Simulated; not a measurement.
AgRhO2: pressure series

Start from AgRhO2 (space group R-3m, No. 166; a = 3.1060 Å, c = 18.8523 Å (hexagonal axes); a model cell, its experimental status unchecked).

Cell and atoms are relaxed at each pressure.

Method: PBE, PAW, 420 eV (without spin-orbit coupling).

```csv
P (GPa),V (Å³/atom)
-2.00,13.320
-1.00,13.220
3.00,12.861
7.00,12.548
14.99,12.022
29.99,11.260
49.99,10.514
75.00,9.830
100.00,9.315
```

Problem. Fit a third-order Birch–Murnaghan equation of state.

Solution. Least squares on P(V) = (3B₀/2)[(V₀/V)^(7/3) − (V₀/V)^(5/3)]·[1 + (3/4)(B₀′ − 4)((V₀/V)^(2/3) − 1)] gives V₀ = 13.13 Å³/atom, B₀ = 141 GPa and B₀′ = 4.2.

Load acts through the strain it causes; cell and atoms are relaxed under it. Whether these cells are dynamically stable was not tested. No other phases were tried under pressure.
